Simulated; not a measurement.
A self-consistent single point of TePb₂Se (R3m, 4 atoms in the cell) with the unnamed code.

Method of the run: LDA (PW92), default PAW files made with PBE (plane waves; the unnamed code).

```yaml
crystal:
  lattice:
    - [2.23586, 1.29088, 7.29832]
    - [-2.23586, 1.29088, 7.29832]
    - [0.00000, -2.58175, 7.29832]
  atoms:
    - { symbol: Te, position: [0.50228, 0.50228, 0.50228] }
    - { symbol: Pb, position: [0.74470, 0.74470, 0.74470] }
    - { symbol: Pb, position: [0.25530, 0.25530, 0.25530] }
    - { symbol: Se, position: [0.00000, 0.00000, 0.00000] }
```

Reference input (self-consistent single point, DFT, LDA (PW92), plane waves, default PAW files made with PBE): basis.ecutwfc = 420 eV; kpoints.mp_grid.grid = 7 7 7; hamiltonian.xc = lda; hamiltonian.pseudopotentials = {kind: paw} (the program's default PAW files); scf.occupations.method = fixed. This run's input differs from it in these lines:

Unnamed-code input:
```diff
@@ -15,3 +15,3 @@
   mp_grid:
-    grid: [7, 7, 7]
+    grid: [3, 3, 3]
 hamiltonian:
```

The program printed (abridged):

```
SCF iter   1: F=—  HF=-35416.836617 eV  |F-HF|=—  |Δ(HF+E_count)|=         —  Δρ=4.21e-3  dr2=1.67e-2  ethr=1.77e-3  ⟨swp⟩=5.0  Hψ=749  notcnv=0  defer=20
all-band conjugate gradients solve this SCF's bands
preconditioner: auto → Resta (q_TF=auto, 2.410 Å⁻¹)
SCF iter   2: F=—  HF=-35416.828330 eV  |F-HF|=—  |Δ(HF+E_count)|=   8.29e-3  Δρ=2.17e-3  dr2=3.63e-3  ethr=2.78e-5  ⟨swp⟩=2.7  Hψ=405  notcnv=0  defer=22
   [... lines left out ...]
SCF iter   4: F=—  HF=-35416.827292 eV  |F-HF|=—  |Δ(HF+E_count)|=   4.56e-5  Δρ=1.39e-4  dr2=2.24e-5  ethr=3.85e-7  ⟨swp⟩=2.0  Hψ=388  notcnv=0  defer=18
SCF iter   5: F=—  HF=-35416.827301 eV  |F-HF|=—  |Δ(HF+E_count)|=   9.28e-6  Δρ=3.50e-5  dr2=4.17e-6  ethr=3.74e-8  ⟨swp⟩=2.0  Hψ=388  notcnv=0  defer=11
SCF iter   6: F=—  HF=-35416.827300 eV  |F-HF|=—  |Δ(HF+E_count)|=   1.24e-6  Δρ=1.32e-5  dr2=2.55e-7  ethr=6.95e-9  ⟨swp⟩=2.0  Hψ=388  notcnv=0  defer=11
SCF iter   7: F=-35416.827300 eV  HF=-35416.827300 eV  |F-HF|=1.37e-8  |Δ(HF+E_count)|=   5.76e-8  Δρ=4.06e-6  dr2=2.12e-8  ethr=1.67e-10  ⟨swp⟩=11.7  Hψ=1211  notcnv=0
SCF 1 converged in 7 iterations: F = -35416.827300 eV  dr2 = 2.12e-8
Free energy (F): -35416.827300 eV
Internal energy: -35416.827300 eV  (E = F + TS)
E sigma→0 (E₀):  -35416.827300 eV
Fermi energy:    8.242087 eV
--- Forces (eV/Å), atoms counted from 1 ---
  atom   1  Te     0.00000000    -0.00000000    -0.10305288
  atom   2  Pb     0.00000000     0.00000000    -0.00994219
  atom   3  Pb     0.00000000    -0.00000000    -0.03586396
  atom   4  Se     0.00000000     0.00000000     0.14889094
--- Stress (GPa, compression-positive) ---
       -2.389099       0.000000       0.000000
        0.000000      -2.389099       0.000000
        0.000000       0.000000      -3.148949
  P = ⅓ Tr σ = -2.6424 GPa (-26.424 kbar)
  The stress holds the Pulay correction. Without it, at fixed plane waves, as pw.x and ABINIT print it: P = -2.6667 GPa
```

The run converged in 7 iterations. Against the reference run the free energy goes up by 3.8 meV/atom, the pressure goes only from -2.58 to -2.64 GPa while the zz stress (positive for compression) goes from -2.57 to -3.15 GPa, the largest force goes from 0.143 eV/Å (on Te) to 0.149 eV/Å (on Se), the force on the second Pb changes sign (from 0.041 to -0.036 eV/Å along z) and the gap on the mesh goes from 0.534 to 0.544 eV.

The starting cell comes from a database of computed structures (which also holds hypothetical and non-ambient phases and stackings), without a prior relaxation at this level. Its lattice was rescaled by up to half a per cent. One atom was moved a little off its site on purpose. Spin-orbit coupling is off. The unnamed code's pressure includes its estimate of the finite-basis (Pulay) stress. Another mesh or the band path of this cell gives a smaller gap, so this value is not converged in the mesh.
